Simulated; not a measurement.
**Response to strain in Au**

Take Au in the fcc (Cu type) structure (space group Fm-3m, No. 225; a = 4.0477 Å; relaxed with 0.1 eV smearing) as the base. Axes: x, y, z lie along the cube axes.

Strains are applied to the cell and any free atomic positions relax.

The values are results of LDA/PAW, no spin-orbit coupling, not measurements.

Candidates:
(a) uniaxial strain ε_zz = −2.50 %
(b) uniaxial strain ε_zz = +2.00 %
(c) uniaxial strain ε_zz = −3.00 %
(d) uniaxial strain ε_zz = +1.00 %

Notes on the quantities. energy relative to the base: free energy F.

Task: Order them by energy relative to the base, highest first.

Result: (c) uniaxial strain ε_zz = −3.00 % (+11 meV/atom), (a) uniaxial strain ε_zz = −2.50 % (+7.3 meV/atom), (b) uniaxial strain ε_zz = +2.00 % (+4.3 meV/atom), (d) uniaxial strain ε_zz = +1.00 % (+1.1 meV/atom)

Stability against distortions was not tested.
